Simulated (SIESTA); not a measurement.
## How far to go with the SCF threshold: P (Cm, 4 atoms in the cell)

```
P
1.0
    1.64672    -5.21380     0.00000
    1.64672     5.21380     0.00000
    0.00000     0.00000     4.35810
P
4
Direct
  0.10170   0.89830   0.93087
  0.39830   0.60170   0.41940
  0.60170   0.39830   0.58060
  0.89830   0.10170   0.08060
```

Method of the run: GGA PBE, numerical atomic orbitals DZP, PseudoDojo PBE standard norm-conserving potentials (rewritten from UPF to PSML) in SIESTA.

Base settings: XC.functional = GGA; XC.authors = PBE; potentials = PseudoDojo PBE standard; PAO.BasisSize = DZP; PAO.EnergyShift = 0.005 Ry; MeshCutoff = 400 Ry; kgrid.MonkhorstPack = 4 4 3; OccupationFunction = FD; ElectronicTemperature = 0.05 eV; MaxSCFIterations = 150.

In this ladder: SCF.DM.Tolerance = default; SCF.DM.Converge = false; SCF.H.Converge = false; SCF.FreeE.Converge = true.

The mesh stays at the base's, so the ladder's end is converged at best in this setting alone.

Only quantities that move along the ladder and can be compared are tabulated.

Core times come from one kind of shared machine, to one figure; runs under 30 s give none.

The starting cell has typed, rounded lattice constants, without a prior relaxation at this level. Its lattice was rescaled by up to half a per cent. One atom was moved a little off its site on purpose. Values carry the incompleteness of an atom-centred basis. In the base run, with a pressure of about 4 GPa the cell is away from its equilibrium volume at this level. Another mesh or the band path of this cell gives a smaller gap, so this value is not converged in the mesh.

| SCF.FreeE.Tolerance | free energy less the last step's (meV/atom) | pressure (GPa) | largest difference of a force vector from the last step's (eV/Å) | gap on the mesh (eV) | core time / last (rough) |
|---|---|---|---|---|---|
| 1.0E-01 eV | 1.72 | 4.35 | 0.088 | 0.275 | 0.2 |
| 1.0E-02 eV | 0.33 | 4.49 | 0.025 | 0.291 | 0.3 |
| 1.0E-03 eV | 0.00 | 4.44 | 0.001 | 0.303 | 0.4 |
| 1.0E-04 eV | 0.00 | 4.44 | 0.001 | 0.303 | 0.3 |
| 1.0E-05 eV | 0.00 | 4.44 | 0.000 | 0.304 | 0.4 |
| 1.0E-06 eV | 0.00 | 4.44 | 0.000 | 0.304 | 0.4 |
| 1.0E-07 eV | 0.00 | 4.44 | 0.000 | 0.304 | 0.4 |
| 1.0E-08 eV | 0.00 | 4.44 | 0.000 | 0.304 | 0.4 |
| 1.0E-10 eV | 0.00 | 4.44 | 0.000 | 0.304 | 0.5 |
| 1.0E-12 eV | 0.00 | 4.44 | 0.000 | 0.304 | 1 |

Coarsest SCF.FreeE.Tolerance that holds the gap on the mesh within 0.02 eV of the last step, with all finer ones: 1.0E-02 eV, at about 0.3 of the last step's time; the step before is off by 0.029 eV.

Coarsest SCF.FreeE.Tolerance that holds the free energy within 1 meV/atom of the last step, with all finer ones: 1.0E-02 eV, at about 0.3 of the last step's time; the step before is off by 1.7 meV/atom.

Coarsest SCF.FreeE.Tolerance that holds the pressure within 0.05 GPa of the last step, with all finer ones: 1.0E-03 eV, at about 0.4 of the last step's time; the step before is off by 0.06 GPa.
